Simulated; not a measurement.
Structure of molten B60O90 (periodic cell): The frame is taken from the liquid, at a set temperature of 2200 K (mean kinetic temperature of the stretch 2210 K), run with the CHGNet potential and a short-range wall. O atoms were pushed apart under 1.9 Å during the dynamics, to hinder bonds among them. The volume is set by the preparation, not predicted. It is a model cell: composition and starting density were chosen by hand, and all elements were melted together. The stretch lasted under a few ps.

```yaml
crystal:
  lattice:
    - [12.32358, 0.00000, 0.00000]
    - [0.00000, 12.32358, 0.00000]
    - [0.00000, 0.00000, 12.32358]
  atoms:
    - { symbol: B, position: [0.12903, 0.78158, 0.19152] }
    - { symbol: B, position: [0.01237, 0.07167, 0.36362] }
    - { symbol: B, position: [0.35756, 0.96160, 0.62529] }
    - { symbol: B, position: [0.11400, 0.29009, 0.89767] }
    - { symbol: B, position: [0.82857, 0.69519, 0.51712] }
    - { symbol: B, position: [0.51943, 0.25740, 0.62493] }
    - { symbol: B, position: [0.61705, 0.87088, 0.22327] }
    - { symbol: B, position: [0.21339, 0.41716, 0.76936] }
    - { symbol: B, position: [0.49762, 0.20168, 0.14979] }
    - { symbol: B, position: [0.82690, 0.03151, 0.49204] }
    - { symbol: B, position: [0.16941, 0.18949, 0.41927] }
    - { symbol: B, position: [0.38809, 0.81617, 0.99356] }
    - { symbol: B, position: [0.79206, 0.22572, 0.07692] }
    - { symbol: B, position: [0.94552, 0.26950, 0.96626] }
    - { symbol: B, position: [0.05569, 0.48472, 0.33465] }
    - { symbol: B, position: [0.99681, 0.56734, 0.04733] }
    - { symbol: B, position: [0.66345, 0.70144, 0.66211] }
    - { symbol: B, position: [0.38220, 0.66673, 0.76350] }
    - { symbol: B, position: [0.22515, 0.97629, 0.15738] }
    - { symbol: B, position: [0.96863, 0.96227, 0.06195] }
    - { symbol: B, position: [0.90127, 0.18696, 0.64259] }
    - { symbol: B, position: [0.11003, 0.05336, 0.63054] }
    - { symbol: B, position: [0.35670, 0.34395, 0.13745] }
    - { symbol: B, position: [0.06541, 0.68627, 0.33176] }
    - { symbol: B, position: [0.50102, 0.51541, 0.16024] }
    - { symbol: B, position: [0.46582, 0.03736, 0.46985] }
    - { symbol: B, position: [0.21341, 0.94605, 0.50741] }
    - { symbol: B, position: [0.98532, 0.83592, 0.80056] }
    - { symbol: B, position: [0.81559, 0.68475, 0.32585] }
    - { symbol: B, position: [0.51658, 0.07146, 0.96920] }
    - { symbol: B, position: [0.29733, 0.02897, 0.33782] }
    - { symbol: B, position: [0.48920, 0.65716, 0.57793] }
    - { symbol: B, position: [0.82483, 0.17187, 0.81650] }
    - { symbol: B, position: [0.57401, 0.62042, 0.80250] }
    - { symbol: B, position: [0.81505, 0.63848, 0.12022] }
    - { symbol: B, position: [0.17188, 0.49286, 0.10864] }
    - { symbol: B, position: [0.89647, 0.57423, 0.62269] }
    - { symbol: B, position: [0.14744, 0.96708, 0.97336] }
    - { symbol: B, position: [0.91319, 0.64312, 0.86691] }
    - { symbol: B, position: [0.04296, 0.50310, 0.68527] }
    - { symbol: B, position: [0.14124, 0.11016, 0.83141] }
    - { symbol: B, position: [0.73608, 0.52227, 0.86563] }
    - { symbol: B, position: [0.21330, 0.56751, 0.41500] }
    - { symbol: B, position: [0.67445, 0.58897, 0.23458] }
    - { symbol: B, position: [0.47980, 0.20957, 0.81996] }
    - { symbol: B, position: [0.38292, 0.34648, 0.70942] }
    - { symbol: B, position: [0.86514, 0.96799, 0.69751] }
    - { symbol: B, position: [0.58665, 0.87474, 0.99189] }
    - { symbol: B, position: [0.03103, 0.10912, 0.17052] }
    - { symbol: B, position: [0.32446, 0.85094, 0.81504] }
    - { symbol: B, position: [0.65165, 0.13619, 0.50996] }
    - { symbol: B, position: [0.60879, 0.04718, 0.33354] }
    - { symbol: B, position: [0.23026, 0.66860, 0.05980] }
    - { symbol: B, position: [0.76729, 0.89809, 0.09455] }
    - { symbol: B, position: [0.90091, 0.40881, 0.62727] }
    - { symbol: B, position: [0.69508, 0.16497, 0.21802] }
    - { symbol: B, position: [0.48112, 0.69613, 0.22888] }
    - { symbol: B, position: [0.72793, 0.30769, 0.90215] }
    - { symbol: B, position: [0.39864, 0.61589, 0.38947] }
    - { symbol: B, position: [0.06971, 0.28337, 0.26056] }
    - { symbol: O, position: [0.90724, 0.19942, 0.88797] }
    - { symbol: O, position: [0.44829, 0.34625, 0.61174] }
    - { symbol: O, position: [0.57955, 0.77386, 0.22590] }
    - { symbol: O, position: [0.22008, 0.96074, 0.39561] }
    - { symbol: O, position: [0.77038, 0.13769, 0.13647] }
    - { symbol: O, position: [0.43654, 0.01797, 0.56404] }
    - { symbol: O, position: [0.42087, 0.67724, 0.64454] }
    - { symbol: O, position: [0.91888, 0.65060, 0.53976] }
    - { symbol: O, position: [0.37584, 0.94080, 0.73444] }
    - { symbol: O, position: [0.15745, 0.28124, 0.33672] }
    - { symbol: O, position: [0.19622, 0.31472, 0.82043] }
    - { symbol: O, position: [0.57381, 0.97390, 0.25866] }
    - { symbol: O, position: [0.53842, 0.19133, 0.72879] }
    - { symbol: O, position: [0.01343, 0.43806, 0.61146] }
    - { symbol: O, position: [0.13803, 0.49164, 0.42389] }
    - { symbol: O, position: [0.58653, 0.51198, 0.23843] }
    - { symbol: O, position: [0.50208, 0.79366, 0.99804] }
    - { symbol: O, position: [0.22417, 0.97317, 0.04690] }
    - { symbol: O, position: [0.18206, 0.87767, 0.20201] }
    - { symbol: O, position: [0.42435, 0.69466, 0.32143] }
    - { symbol: O, position: [0.04035, 0.04015, 0.25895] }
    - { symbol: O, position: [0.04864, 0.92442, 0.99069] }
    - { symbol: O, position: [0.30577, 0.04023, 0.21757] }
    - { symbol: O, position: [0.87967, 0.29868, 0.64402] }
    - { symbol: O, position: [0.22953, 0.56673, 0.02992] }
    - { symbol: O, position: [0.97601, 0.07474, 0.08108] }
    - { symbol: O, position: [0.13812, 0.48284, 0.72567] }
    - { symbol: O, position: [0.54716, 0.97475, 0.92782] }
    - { symbol: O, position: [0.36962, 0.88292, 0.90929] }
    - { symbol: O, position: [0.27397, 0.88941, 0.57214] }
    - { symbol: O, position: [0.50449, 0.10142, 0.08478] }
    - { symbol: O, position: [0.31874, 0.42871, 0.72385] }
    - { symbol: O, position: [0.08508, 0.11643, 0.42470] }
    - { symbol: O, position: [0.76581, 0.69590, 0.62254] }
    - { symbol: O, position: [0.46397, 0.60655, 0.81527] }
    - { symbol: O, position: [0.11307, 0.95940, 0.56576] }
    - { symbol: O, position: [0.49594, 0.16227, 0.91919] }
    - { symbol: O, position: [0.69229, 0.90030, 0.01873] }
    - { symbol: O, position: [0.90837, 0.00904, 0.39838] }
    - { symbol: O, position: [0.86804, 0.92317, 0.08703] }
    - { symbol: O, position: [0.30506, 0.74242, 0.79903] }
    - { symbol: O, position: [0.31824, 0.54561, 0.38891] }
    - { symbol: O, position: [0.47938, 0.61919, 0.47141] }
    - { symbol: O, position: [0.89320, 0.56086, 0.07438] }
    - { symbol: O, position: [0.14446, 0.69497, 0.12412] }
    - { symbol: O, position: [0.72607, 0.22846, 0.81912] }
    - { symbol: O, position: [0.92993, 0.92819, 0.77091] }
    - { symbol: O, position: [0.75602, 0.12400, 0.50249] }
    - { symbol: O, position: [0.00674, 0.58944, 0.33088] }
    - { symbol: O, position: [0.14974, 0.66656, 0.40675] }
    - { symbol: O, position: [0.30214, 0.75325, 0.01638] }
    - { symbol: O, position: [0.17628, 0.00561, 0.86540] }
    - { symbol: O, position: [0.09985, 0.17832, 0.90953] }
    - { symbol: O, position: [0.05010, 0.77425, 0.26522] }
    - { symbol: O, position: [0.59538, 0.70209, 0.58777] }
    - { symbol: O, position: [0.40985, 0.05738, 0.37870] }
    - { symbol: O, position: [0.24951, 0.38182, 0.12063] }
    - { symbol: O, position: [0.06108, 0.48899, 0.08653] }
    - { symbol: O, position: [0.82348, 0.48744, 0.60825] }
    - { symbol: O, position: [0.45023, 0.42946, 0.10553] }
    - { symbol: O, position: [0.39598, 0.25514, 0.17699] }
    - { symbol: O, position: [0.95434, 0.58203, 0.71928] }
    - { symbol: O, position: [0.70529, 0.22356, 0.99705] }
    - { symbol: O, position: [0.00482, 0.40431, 0.28283] }
    - { symbol: O, position: [0.00068, 0.61945, 0.94636] }
    - { symbol: O, position: [0.08515, 0.80964, 0.79698] }
    - { symbol: O, position: [0.88303, 0.28342, 0.05829] }
    - { symbol: O, position: [0.24376, 0.18017, 0.49221] }
    - { symbol: O, position: [0.84311, 0.95837, 0.58575] }
    - { symbol: O, position: [0.83093, 0.73053, 0.41833] }
    - { symbol: O, position: [0.70299, 0.12664, 0.32014] }
    - { symbol: O, position: [0.91374, 0.74733, 0.85609] }
    - { symbol: O, position: [0.57311, 0.22181, 0.53519] }
    - { symbol: O, position: [0.66155, 0.71017, 0.77660] }
    - { symbol: O, position: [0.05620, 0.21735, 0.18307] }
    - { symbol: O, position: [0.62973, 0.53692, 0.85055] }
    - { symbol: O, position: [0.80741, 0.59953, 0.88802] }
    - { symbol: O, position: [0.76201, 0.41609, 0.87236] }
    - { symbol: O, position: [0.03037, 0.33787, 0.94561] }
    - { symbol: O, position: [0.99765, 0.13229, 0.59271] }
    - { symbol: O, position: [0.74170, 0.59089, 0.32806] }
    - { symbol: O, position: [0.44280, 0.60903, 0.16056] }
    - { symbol: O, position: [0.59735, 0.21396, 0.19599] }
    - { symbol: O, position: [0.72277, 0.88542, 0.20769] }
    - { symbol: O, position: [0.86021, 0.10428, 0.73230] }
    - { symbol: O, position: [0.41151, 0.28904, 0.79884] }
    - { symbol: O, position: [0.16087, 0.11074, 0.70850] }
    - { symbol: O, position: [0.85188, 0.70154, 0.21166] }
    - { symbol: O, position: [0.71010, 0.60157, 0.12649] }
    - { symbol: O, position: [0.58605, 0.05815, 0.45249] }
```

Calculation: PBE-D3(BJ), scalar-relativistic without spin-orbit coupling (plane waves to 420 eV, PAW). Sampling: the zone centre alone; Fermi-Dirac width 0.1 eV; no spin polarisation.

What static pressure (without the ions' kinetic part) does the frame have on this sampling and cutoff?

-16.7 kbar

List the forces that the calculation returns.


```csv
atom,Fx,Fy,Fz
B1,0.46,1.86,-0.07
B2,-2.16,-3.39,0.26
B3,-0.38,-3.72,1.31
B4,1.17,-1.75,-2.36
B5,-3.09,0.76,4.17
B6,-0.08,-0.80,1.95
B7,1.49,3.20,1.51
B8,1.37,-1.76,-1.60
B9,-0.16,-3.07,-1.74
B10,4.79,-0.83,-0.57
B11,0.29,2.47,-0.73
B12,0.56,-1.90,-2.05
B13,-2.56,-0.57,-4.51
B14,-2.07,0.27,0.44
B15,-0.45,1.83,3.29
B16,-1.87,1.25,-4.72
B17,4.42,1.14,3.99
B18,2.22,2.29,-2.78
B19,1.99,-3.16,1.73
B20,-0.76,1.06,-1.77
B21,5.70,-1.51,-0.52
B22,-2.53,0.55,-1.70
B23,0.11,6.38,-1.48
B24,0.61,-2.89,1.86
B25,-0.98,-2.56,0.32
B26,0.05,1.99,-4.28
B27,-3.58,0.14,-1.28
B28,0.67,-5.32,2.14
B29,-1.58,-3.70,-6.03
B30,0.38,-0.32,3.83
B31,1.68,-1.52,-0.25
B32,5.98,-0.47,-7.65
B33,-0.89,2.07,1.69
B34,2.99,0.75,2.38
B35,2.94,-3.13,2.92
B36,1.57,-2.34,-5.28
B37,-0.98,3.06,-0.36
B38,0.24,0.79,-3.58
B39,0.53,-0.46,3.85
B40,-0.81,3.75,3.83
B41,1.68,-3.96,-1.40
B42,0.95,0.58,1.17
B43,-3.14,1.67,-1.27
B44,0.70,-3.99,0.28
B45,1.35,-1.07,-0.50
B46,3.63,-0.44,-0.63
B47,1.20,2.11,-2.30
B48,-2.70,3.02,-2.44
B49,-1.42,-0.09,1.17
B50,2.67,2.24,-1.58
B51,-4.33,2.77,0.07
B52,2.83,0.79,-1.06
B53,1.63,3.04,-1.41
B54,-2.03,-0.56,5.20
B55,-0.08,-2.39,-1.77
B56,-0.98,-0.81,-1.96
B57,0.34,-0.40,-0.01
B58,-0.01,-1.07,-0.06
B59,3.04,0.26,3.58
B60,3.10,5.57,5.76
O61,-0.69,-0.38,-0.83
O62,0.27,-2.34,2.15
O63,-5.02,-4.92,-0.61
O64,2.60,2.07,-1.00
O65,0.40,0.14,4.33
O66,-1.85,-1.63,5.64
O67,-8.49,0.91,8.43
O68,4.20,-4.29,2.57
O69,-1.84,-1.12,-1.08
O70,-1.93,-2.08,-0.19
O71,-1.83,2.49,1.74
O72,-0.84,0.76,2.42
O73,1.18,0.06,-4.18
O74,-3.70,-3.97,-3.65
O75,-1.05,-4.41,-1.66
O76,0.09,1.23,-0.78
O77,2.37,1.04,2.25
O78,1.38,2.20,1.42
O79,1.67,2.09,-0.98
O80,-0.04,3.05,-2.03
O81,-0.55,0.45,-1.44
O82,-2.54,-0.72,1.81
O83,-3.65,-1.58,1.94
O84,-0.55,-1.48,0.06
O85,0.67,-2.88,1.55
O86,1.60,-0.06,0.52
O87,2.19,1.18,2.73
O88,0.84,-1.51,1.79
O89,-1.54,1.63,-0.53
O90,6.02,0.86,2.08
O91,-0.77,0.19,0.20
O92,-3.93,2.65,0.46
O93,-1.73,0.78,-0.50
O94,3.48,0.56,-2.42
O95,-1.58,1.54,-0.31
O96,-0.37,3.74,0.89
O97,-1.34,2.97,-3.89
O98,-2.22,-1.94,-2.10
O99,-1.54,2.78,2.82
O100,3.74,-0.38,-1.00
O101,1.31,-2.09,-1.44
O102,-1.37,-0.33,0.32
O103,-1.22,-0.90,0.74
O104,-4.69,2.40,3.64
O105,0.20,1.13,0.89
O106,2.36,-0.27,-1.44
O107,-2.07,1.02,-0.86
O108,2.67,-1.36,1.49
O109,-1.10,-0.04,-2.38
O110,3.33,2.99,-0.67
O111,-1.03,-2.14,2.63
O112,-1.44,1.34,1.48
O113,2.35,-0.84,-1.65
O114,-1.27,-1.38,2.29
O115,-5.45,-0.68,-3.71
O116,-1.81,-0.71,-0.80
O117,-1.34,1.51,0.75
O118,4.75,-1.40,2.91
O119,1.28,-1.14,0.62
O120,-0.37,-0.86,1.34
O121,2.25,-3.26,-0.11
O122,2.75,-1.64,0.07
O123,1.89,5.60,-0.44
O124,1.71,-3.53,-0.90
O125,1.88,-1.78,-0.44
O126,0.71,1.12,-0.91
O127,1.16,0.47,0.45
O128,1.20,-0.32,0.02
O129,-0.93,0.86,0.48
O130,-1.09,4.37,-1.92
O131,-2.52,-2.85,0.07
O132,-0.68,5.50,-3.08
O133,3.19,-1.64,-0.15
O134,-4.56,-2.02,-1.26
O135,-1.49,-1.66,-3.06
O136,-2.52,0.32,-0.91
O137,0.91,-0.28,-1.17
O138,-0.11,-5.85,1.69
O139,-0.28,1.93,0.31
O140,-3.41,1.54,2.69
O141,-0.77,2.12,-1.39
O142,1.36,3.69,-0.34
O143,-0.44,1.88,0.80
O144,3.06,0.25,-3.15
O145,-1.27,0.90,-2.17
O146,-3.06,1.42,1.77
O147,-0.81,0.04,2.28
O148,-0.55,0.42,0.91
O149,-0.43,1.19,0.00
O150,-1.06,-2.42,-1.90
```
(forces in eV/Å)
